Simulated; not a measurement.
Start of a relaxation of hcp Sc (0 0 1) on zinc-blende GaP (0 0 1) (film strained to the substrate, started from cuts of the bulks and a machine-learned relaxation; slabs Ga18P15 and Sc20, which can lie off the formulas), prepared with a machine-learned potential:

```
CELL_PARAMETERS angstrom
      8.70775     0.00000     0.06655
      1.74155     5.22465    -0.06198
     -2.97871    -1.98590    24.66644
ATOMIC_POSITIONS crystal
  Ga 0.71518 0.69791 0.14273
  Ga 0.37016 0.36521 0.14195
  Ga 0.04176 0.04186 0.13946
  Ga 0.94230 0.64748 0.03136
  Ga 0.62557 0.27340 0.03884
  Ga 0.40641 0.69369 0.02931
  Ga 0.75560 0.80560 0.35980
  Ga 0.42283 0.47102 0.36489
  Ga 0.10286 0.14062 0.36271
  Ga 0.06796 0.58995 0.25251
  Ga 0.73370 0.25375 0.25216
  Ga 0.40158 0.91439 0.25171
  Ga 0.83933 0.82852 0.55014
  Ga 0.41646 0.59768 0.66051
  Ga 0.09667 0.99664 0.54730
  Ga 0.06796 0.68517 0.46496
  Ga 0.78164 0.36342 0.47167
  Ga 0.47483 0.00615 0.47861
  P  0.86864 0.35630 0.08171
  P  0.53021 0.99604 0.08358
  P  0.18607 0.68807 0.07902
  P  0.91686 0.44353 0.30765
  P  0.57400 0.11897 0.30723
  P  0.24927 0.77671 0.30894
  P  0.55330 0.55710 0.19533
  P  0.21893 0.22630 0.19641
  P  0.89025 0.89853 0.19621
  P  0.05524 0.44224 0.57466
  P  0.64383 0.24860 0.53697
  P  0.39131 0.91271 0.56050
  P  0.60459 0.66784 0.41780
  P  0.27869 0.33067 0.42810
  P  0.92803 0.01875 0.41266
  Sc 0.32668 0.46308 0.54711
  Sc 0.61174 0.02586 0.62949
  Sc 0.04349 0.80734 0.64735
  Sc 0.24622 0.18467 0.64652
  Sc 0.82150 0.39455 0.61844
  Sc 0.03459 0.48584 0.74460
  Sc 0.46323 0.29625 0.75079
  Sc 0.85150 0.09232 0.74593
  Sc 0.24587 0.91433 0.75340
  Sc 0.65537 0.69495 0.73752
  Sc 0.26092 0.57825 0.84254
  Sc 0.70409 0.37787 0.85250
  Sc 0.11385 0.18897 0.88176
  Sc 0.48941 0.93774 0.84960
  Sc 0.87490 0.79552 0.85939
  Sc 0.13323 0.71878 0.95971
  Sc 0.47873 0.36212 0.93594
  Sc 0.87189 0.21736 0.97253
  Sc 0.26181 0.22106 0.02367
  Sc 0.64237 0.80504 0.97402
```

Computed with PBE (plane waves to 420 eV, PAW). Spin–orbit coupling is left out; the runs are not spin-polarised. Its k-point mesh 3×5×1, Fermi–Dirac width 0.05 eV.

Held fixed: cell quantities a, b, gamma; free forces relaxed under 0.04 eV/Å.

Problem. What does it relax into, and how much energy is released?

Solution. The energy falls by 2.142 eV, and the end has space group P1.

```
CELL_PARAMETERS angstrom
      8.70790    -0.00044     0.04440
      1.74193     5.22349    -0.12130
     -3.04649    -2.23524    25.33011
ATOMIC_POSITIONS crystal
  Ga 0.68662 0.72504 0.14315
  Ga 0.35280 0.37256 0.14702
  Ga 0.02271 0.06736 0.14651
  Ga 0.96756 0.59955 0.03887
  Ga 0.63572 0.22333 0.03645
  Ga 0.38103 0.67174 0.03725
  Ga 0.73339 0.85347 0.36211
  Ga 0.39749 0.50517 0.36493
  Ga 0.07617 0.16915 0.36348
  Ga 0.04174 0.62192 0.25468
  Ga 0.71235 0.28765 0.25484
  Ga 0.38062 0.94022 0.25437
  Ga 0.81861 0.80097 0.54951
  Ga 0.41800 0.54649 0.66530
  Ga 0.10707 0.93403 0.55787
  Ga 0.04417 0.70674 0.47066
  Ga 0.79492 0.43520 0.47223
  Ga 0.45532 0.04559 0.47237
  P  0.84736 0.36341 0.08851
  P  0.49871 0.01816 0.08681
  P  0.17966 0.69331 0.09509
  P  0.89299 0.48224 0.31023
  P  0.55296 0.15000 0.30818
  P  0.22564 0.80740 0.30908
  P  0.53435 0.58238 0.19846
  P  0.19881 0.25256 0.20319
  P  0.86394 0.92444 0.19923
  P  0.09519 0.38108 0.57014
  P  0.65430 0.23486 0.52519
  P  0.42046 0.91643 0.55545
  P  0.58667 0.69340 0.41518
  P  0.24892 0.36683 0.42341
  P  0.91546 0.04465 0.41625
  Sc 0.35946 0.47491 0.55559
  Sc 0.62504 0.01196 0.63533
  Sc 0.04229 0.75021 0.64732
  Sc 0.26859 0.11049 0.64699
  Sc 0.84254 0.35212 0.60918
  Sc 0.06095 0.45551 0.74874
  Sc 0.47356 0.27328 0.75475
  Sc 0.86576 0.06852 0.74564
  Sc 0.26669 0.86524 0.75284
  Sc 0.66363 0.66916 0.73671
  Sc 0.28232 0.58999 0.84763
  Sc 0.70913 0.39186 0.84921
  Sc 0.10171 0.19195 0.86736
  Sc 0.49028 0.97875 0.85718
  Sc 0.88778 0.80150 0.84881
  Sc 0.12307 0.65908 0.95495
  Sc 0.50608 0.45276 0.94220
  Sc 0.88679 0.22367 0.97003
  Sc 0.34998 0.08516 0.98277
  Sc 0.73603 0.79330 0.95094
```
